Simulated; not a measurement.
# ZnGeP2, response to strain

The parent structure is ZnGeP2 in the chalcopyrite structure (space group I-42d, No. 122; a = 5.500 Å, c = 10.845 Å). Axes: x, y, z lie along a, b, c of the conventional cell.

Strains are applied to the cell and any free atomic positions relax.

Level of theory: DFT with PBE, PAW potentials and a 420 eV plane-wave cutoff, no spin-orbit coupling.

Notes on the quantities. energy relative to the base: free energy F; pressure: mean of the normal stresses, compression positive.

| variant | energy relative to the base | shortest interatomic distance | pressure |
|---|---|---|---|
| base | 0 meV/atom | 2.360 Å | 0.00 GPa |
| uniaxial strain ε_zz = +0.75 % | +0.4 meV/atom | 2.366 Å | -0.55 GPa |
| uniaxial strain ε_zz = +1.50 % | +1.7 meV/atom | 2.371 Å | -1.07 GPa |
| uniaxial strain ε_zz = +2.25 % | +3.8 meV/atom | 2.377 Å | -1.58 GPa |
| uniaxial strain ε_zz = +3.00 % | … | … | … |

Question: Some entries are withheld; estimate them.

Answer: 
- uniaxial strain ε_zz = +3.00 %, energy relative to the base: +6.7 meV/atom
- uniaxial strain ε_zz = +3.00 %, shortest interatomic distance: 2.384 Å
- uniaxial strain ε_zz = +3.00 %, pressure: -2.06 GPa

Whether these cells are dynamically stable was not tested.
